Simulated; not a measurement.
The starting structures come from a database of crystals and need not be the phases stable at ambient conditions.

 Where the default PAW files enter, the runs use the earlier of the program's two default sets.

Crystal: LaCuSeO (P4/nmm, not sure to be the ambient phase, 8 atoms a cell, 18.3 Å³ an atom); both levels run on this one cell.

Complex bands along the normal of (001) by the program (plane waves, PAW, no spin-orbit coupling). r2SCAN gives a gap of 1.88 eV and a slowest mid-gap decay of 0.231 1/Å.

Problem. What does PBE give on the same cell, and what does that do to the current through 2 nm?

Solution. Gap 1.53 eV, κ = 0.195 1/Å. The mid-gap transmission through 2 nm changes by exp(2 × 20 × (0.231 − 0.195)) = a factor of 4.2 against r2SCAN.

The program is a quantum-chemistry and plane-wave code.
